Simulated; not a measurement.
PbTiO3: response to strain

Start from PbTiO3 (space group P4mm, No. 99).

```xyz
5
Lattice="3.8382 0.0000 0.0000 0.0000 3.8382 0.0000 0.0000 0.0000 4.7854" Properties=species:S:1:pos:R:3 pbc="T T T"
Ti     1.9191     1.9191     2.3029
Pb     0.0000     0.0000     0.1924
O      1.9191     1.9191     4.0427
O      1.9191     0.0000     1.7701
O      0.0000     1.9191     1.7701
```

Cartesian axes are those of the cell as printed.

Strains are applied to the cell and any free atomic positions relax; under biaxial strain the out-of-plane vector relaxes too; under stress the whole cell relaxes.

Level of theory: PBE, no SOC, earlier PAW set.

Notes on the quantities. energy relative to the base: free energy F; pressure: mean of the normal stresses, compression positive.

```csv
change,largest internal atomic displacement,energy relative to the base,band gap,volume per atom,pressure
base,–,0 meV/atom,1.98 eV,14.10 Å³,-0.01 GPa
"biaxial strain +1.67 %, plane normal [001], relaxed out of plane",–,–,1.95 eV,14.05 Å³,-1.65 GPa
isotropic strain −5.06 %,0.167 Å,+107 meV/atom,1.61 eV,12.07 Å³,20.01 GPa
isotropic strain +2.31 %,0.095 Å,+15 meV/atom,2.07 eV,15.10 Å³,-4.43 GPa
isotropic strain +5.26 %,0.224 Å,+67 meV/atom,2.14 eV,16.44 Å³,-7.64 GPa
isotropic strain +5.83 %,0.249 Å,+80 meV/atom,2.15 eV,16.71 Å³,-8.05 GPa
uniaxial strain ε_yy = −1.13 %,0.012 Å,+1.0 meV/atom,1.96 eV,13.94 Å³,1.16 GPa
tensor shear ε_xz = −2.40 %,0.079 Å,+3.4 meV/atom,2.00 eV,14.09 Å³,0.27 GPa
"uniaxial stress, 5 GPa tension along z",–,+28 meV/atom,2.36 eV,15.50 Å³,–
```

With Pb present, leaving out spin-orbit coupling can change the band edges. Beyond what the load breaks, stability against distortions was not tested. The final runs are not spin-polarised.
